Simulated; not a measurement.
## GaAs, thickness series

Take GaAs in the zinc blende structure (space group F-43m, No. 216; a = 5.6667 Å) as the base. Axes: x, y, z lie along the cube axes.

Free-standing slabs (2 atom(s) a layer) normal to [110] with 15 Å of vacuum; in-plane cell held at bulk. Atoms relaxed within each slab's starting symmetry, which keeps the single layer flat.

Calculations: r2SCAN, PAW, 500 eV (no SOC).

Computed cases, in order: 1 layer; 2 layers; 3 layers; 4 layers; 5 layers; 6 layers; 7 layers.

Between which two neighbouring cases does the band gap open or close?

Between 1 layer (zero) and 2 layers (1.90 eV). The whole series: 1 layer: zero; 2 layers: 1.90 eV; 3 layers: 0.52 eV; 4 layers: 1.31 eV; 5 layers: 1.06 eV; 6 layers: 1.23 eV; 7 layers: 1.07 eV.

Stability against distortions was not tested. All final runs are without spin polarisation. The zero gap belongs to the flat single layer, which its mirror plane kept from buckling; a buckled layer may have a gap.
